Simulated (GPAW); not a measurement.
# Short convergence ladders for BP (R3m, 2 atoms in the cell)

```
CELL_PARAMETERS angstrom
      0.00000     2.28135     2.28135
      2.28135     0.00000     2.28135
      2.28135     2.28135     0.00000
ATOMIC_POSITIONS crystal
  B  0.00633 0.00633 0.00633
  P  0.25000 0.25000 0.25000
```

Base method: PBE, LCAO dzp, GPAW PAW datasets PBE (gpaw-data 1.0.1) run with GPAW.

Base settings: mode = lcao; h = 0.2 Å; basis = dzp; xc = PBE; kpts = 4 4 4; mesh shift (steps) = 0 0 0; occupations.name = fermi-dirac; occupations.width = 0.05 eV; convergence.density = 1e-05 e/electron; convergence.energy = 1e-05 eV/electron.

Core times come from one kind of shared machine, to one figure; runs under 30 s give none.

**The k-point mesh**

The second cell is the first with its lattice scaled by 0.98.

Only quantities that move along the ladder and can be compared are tabulated.

```csv
kpts,free energy less the last step's (meV/atom),energy of the compressed cell less the first (meV/atom),largest difference of a force vector from the last step's (eV/Å),gap on the mesh (eV),core time / last (rough)
2 2 2,1434.77,88.30,0.397,1.105,–
4 4 4,84.81,23.72,0.039,1.271,–
5 5 5,25.95,20.48,0.014,1.138,–
7 7 7,2.94,18.93,0.002,1.156,0.07
9 9 9,0.39,18.72,0.000,1.180,0.2
11 11 11,0.06,18.69,0.000,1.186,0.3
13 13 13,0.01,18.69,0.000,1.155,0.5
18 18 18,0.00,18.69,0.000,1.151,1
```

Coarsest kpts that holds the forces within 0.01 eV/Å of the last step, with all finer ones: 7 7 7, at about 0.07 of the last step's time; the step before is off by 0.014 eV/Å.

Coarsest kpts that holds the energy of the compressed cell less the first within 0.2 meV/atom of the last step, with all finer ones: 9 9 9, at about 0.2 of the last step's time; the step before is off by 0.24 meV/atom.

Coarsest kpts that holds the free energy within 5 meV/atom of the last step, with all finer ones: 7 7 7, at about 0.07 of the last step's time; the step before is off by 26 meV/atom.

The energy difference between the two cells stays within 1 meV/atom of the last step's from 7 7 7 on, the total only from 9 9 9 on: much of the error is common to both cells and cancels.

The gap on the mesh jumps up and down from mesh to mesh; it is no smooth measure of convergence.

**The width of Fermi-Dirac smearing**

The mesh stays at the base's, so the ladder's end is converged at best in this setting alone.

Only quantities that move along the ladder and can be compared are tabulated; the gap is left out on so coarse a mesh.

| occupations.width | free energy less the last step's (meV/atom) | largest difference of a force vector from the last step's (eV/Å) |
|---|---|---|
| 1 eV | -229.55 | 0.293 |
| 0.5 eV | -25.13 | 0.132 |
| 0.2 eV | -0.79 | 0.022 |
| 0.1 eV | -0.01 | 0.001 |
| 0.02 eV | 0.00 | 0.000 |

Widest occupations.width that holds the forces within 0.01 eV/Å of the last step, with all finer ones: 0.1 eV; the step before is off by 0.022 eV/Å.

Widest occupations.width that holds the free energy within 2 meV/atom of the last step, with all finer ones: 0.2 eV; the step before is off by 25 meV/atom.

**Shifted k-point meshes**

In this ladder: kpts_shift = 0.5 0.5 0.5.

Only quantities that move along the ladder and can be compared are tabulated.

```tsv
kpts	free energy less the last step's (meV/atom)	largest difference of a force vector from the last step's (eV/Å)	core time / last (rough)
2 2 2	74.14	0.038	–
4 4 4	1.92	0.028	–
6 6 6	0.28	0.008	0.1
8 8 8	0.06	0.002	0.3
10 10 10	0.01	0.000	0.5
15 15 15	0.00	0.000	1
```

Coarsest kpts that holds the forces within 0.02 eV/Å of the last step, with all finer ones: 6 6 6, at about 0.1 of the last step's time; the step before is off by 0.028 eV/Å.

Coarsest kpts that holds the free energy within 5 meV/atom of the last step, with all finer ones: 4 4 4; the step before is off by 74 meV/atom.

On the base run: the starting cell has typed, rounded lattice constants, without a prior relaxation at this level. Its lattice was rescaled by up to half a per cent. One atom was moved a little off its site on purpose. Values carry the incompleteness of an atom-centred basis. In the base run, forces exceed 1 eV/Å. Another mesh or the band path of this cell gives a smaller gap, so this value is not converged in the mesh.
